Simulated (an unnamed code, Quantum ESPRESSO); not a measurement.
An unnamed-code input for a self-consistent single point of MgSiH2O4 (Pm, 8 atoms in the cell) (DFT, LDA (PW92), plane waves, PAW files made with PBE):

Unnamed-code input:
```yaml
crystal:
  lattice:
    - [4.33505000, 0.00000000, 0.00000000]
    - [0.00000000, 2.85961000, 0.00000000]
    - [-0.27988600, 0.00000000, 4.79297500]
  atoms:
    - { symbol: Mg, position: [0.50036000, 0.50000000, 0.47539000] }
    - { symbol: Si, position: [0.00098000, 0.00000000, 0.00247000] }
    - { symbol: H, position: [0.97852000, 0.00000000, 0.51691000] }
    - { symbol: H, position: [0.46535000, 0.50000000, 0.97146000] }
    - { symbol: O, position: [0.22371000, 0.00000000, 0.30909000] }
    - { symbol: O, position: [0.24809000, 0.50000000, 0.85942000] }
    - { symbol: O, position: [0.80259000, 0.00000000, 0.65865000] }
    - { symbol: O, position: [0.77189000, 0.50000000, 0.10642000] }
kpoints:
  mp_grid: { grid: [4, 6, 4] }
hamiltonian:
  xc: lda
  pseudopotentials: { paw: { folder: ./paw }, kind: paw }
scf:
  occupations: { method: fixed }
output:
  forces: true
  eigenvalues: true
  stress: true
```

### Question
Translate this input to Quantum ESPRESSO.

### Answer
One input that does it (others would too):

```fortran
&control
   calculation = 'scf'
   prefix = 'scf'
   outdir = './tmp/'
   pseudo_dir = './'
   tprnfor = .true.
   tstress = .true.
/
&system
   ibrav = -12
   celldm(1) = 8.1920572366
   celldm(2) = 0.659648677639
   celldm(3) = 1.107516643021
   celldm(5) = -0.058295737812
   nat = 8
   ntyp = 4
   ecutwfc = 40
   ecutrho = 200
   occupations = 'fixed'
   nbnd = 24
/
&electrons
   conv_thr = 1.0d-10
/
ATOMIC_SPECIES
Mg    24.3050  mg_lda_v1.4.uspp.F.UPF
Si    28.0850  si_lda_v1.uspp.F.UPF
H      1.0080  h_lda_v1.4.uspp.F.UPF
O     15.9990  o_lda_v1.2.uspp.F.UPF
ATOMIC_POSITIONS bohr
Mg    3.8475402389    2.7019398616    4.3058021742
Si    0.0067218136    0.0000000000    0.0223718029
H     7.7426940717    0.0000000000    4.6818658404
H     3.2983609800    2.7019398616    8.7989115887
O     1.6691649859    0.0000000000    2.7995548792
O     1.5778134643    2.7019398616    7.7841193642
O     6.2264980383    0.0000000000    5.9656631440
O     6.2670806831    2.7019398616    0.9638895799
K_POINTS automatic
4 6 4  0 0 0
```

Basis, cutoffs, solver keys and any potentials are the target program's own. This input uses DFT, LDA (PZ), plane waves, GBRV 1.5 ultrasoft (LDA) pseudopotentials. LDA parametrisations can differ slightly between programs.

The starting cell comes from a database of computed structures (which also holds hypothetical and non-ambient phases and stackings), without a prior relaxation at this level.
